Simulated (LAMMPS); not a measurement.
System: Ge (diamond structure), 4096 atoms, at 100 K and 0 GPa, heated as the crystal.

Method: classical MD, pair style tersoff, file SiCGe.tersoff (SiCGe.tersoff-Si(D)-Ge), run in LAMMPS.

Starting crystal:

```cif
data_Ge8
_chemical_formula_sum 'Ge8'
_space_group_name_H-M_alt 'Fd-3m :1'
_space_group_IT_number 227
_space_group_name_Hall 'F 4d 2 3 -1d'
_cell_length_a 5.65800
_cell_length_b 5.65800
_cell_length_c 5.65800
_cell_angle_alpha 90.000
_cell_angle_beta 90.000
_cell_angle_gamma 90.000
loop_
_atom_site_label
_atom_site_type_symbol
_atom_site_symmetry_multiplicity
_atom_site_Wyckoff_symbol
_atom_site_fract_x
_atom_site_fract_y
_atom_site_fract_z
_atom_site_occupancy
Ge1 Ge 8 b 0.50000 0.50000 0.50000 1
```

Q: Estimate the state found, the enthalpy per atom, the coordination number, the mean frequency of the velocity spectrum for this model.

A: state found: crystal; no diffusion seen in 30 ps; enthalpy per atom: -3.8247 ± 0.0001 eV; coordination number: 4.00 (counted to 3.22 Å); mean frequency of the velocity spectrum: 6.6 THz.
